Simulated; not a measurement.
For TiB2 (model structure, started from the Al2Cu type, P4/mmm, No. 123, one formula unit in the cell that a and c span), PBEsol (PAW) gives:

```
Property               Value
-------------------  -------
lattice constant a   2.925 Å
lattice parameter c  3.462 Å
```

Q: What does PBE-D3(BJ) (PAW) give for the same quantities?

A: 
- lattice constant a: 2.912 Å (shrinks by 0.4 %)
- lattice parameter c: 3.465 Å (goes up by 0.1 %)

Changes are worked out from the printed values.

Unless a cell is named, each level is at its own relaxed cell (PBEsol 9.87, PBE-D3(BJ) 9.79 Å³/atom).

The program's density-functional and Hartree–Fock values are scalar-relativistic unless marked +SOC, with PAW data made under PBE.

A model structure was made by putting elements into a prototype or built by hand; it is no filed structure, need not be a known phase, and can be a saddle point held by its symmetry.
